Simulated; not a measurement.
Given:

```xyz
2
Lattice="2.4921 0.0000 0.0000 1.2460 2.1582 0.0000 1.2460 -0.7194 2.0537" Properties=species:S:1:pos:R:3 pbc="T T T"
C      0.0000     0.0000     0.0006
C      2.4921     0.0000     1.5397
```

No spin polarisation.

All numbers come from PBEsol, PAW, 420 eV (scalar-relativistic without spin-orbit coupling). Γ-centred 16×16×16 mesh, Fermi–Dirac width 0.05 eV.

**Question.** Predict the smallest direct gap and valence-band top at Γ.

**Answer.** 
- Smallest direct gap = 5.42 eV
- Valence-band top at Γ (three highest levels, from the VBM) = 0.00, 0.00, -0.04 eV

The cells carry an imposed strain or load. No phonon test of stability was made. The cell was made from C in the diamond structure (space group Fd-3m, No. 227) by this change: biaxial strain −0.83 %, plane normal [111], relaxed out of plane.
